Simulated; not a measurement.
An input (DFT with PBE, PAW potentials and a 420 eV plane-wave cutoff, no spin-orbit coupling):

Input:
```yaml
crystal:
  lattice:
    - [2.7759338415, 0, 0]
    - [0, 2.7759338415, 0]
    - [1.3879669207, -1.3879669207, 1.9776772337]
  atoms:
    - { symbol: Pd, position: [0, 0, 0] }
basis: { ecutwfc: 420, ecutrho_ratio: 4, xc_grid: 2, fft_grid_basis: typed }
kpoints: { mp_grid: { grid: [29, 29, 29] } }
hamiltonian:
  xc: pbe
  dispersion: none
  pseudopotentials: { kind: paw }
scf: { occupations: { method: fermi_dirac, width: 0.1 } }
relax: { f_tol: 0.005, max_steps: 50, cell: { stress_tol: 0.01, fix: [a, b, gamma] } }
output: { forces: true, stress: true }
checkpoint: { write: state.ck, write_every: 1000 }
```

Which symmetry and how many k-points will the program report, and about how many plane waves at Γ?

Space group I4/mmm (ITA 139) with 16 operations, k-points 1800 of 24389, and 307 plane waves at Γ.

And the final pressure?

0.46 GPa (compression positive).

The cells carry an imposed strain or load. Whether these cells are dynamically stable was not tested. All final runs are without spin polarisation. The cell was made from Pd in the fcc (Cu type) structure (space group Fm-3m, No. 225) by this change: biaxial strain −0.50 %, plane normal [001], relaxed out of plane.
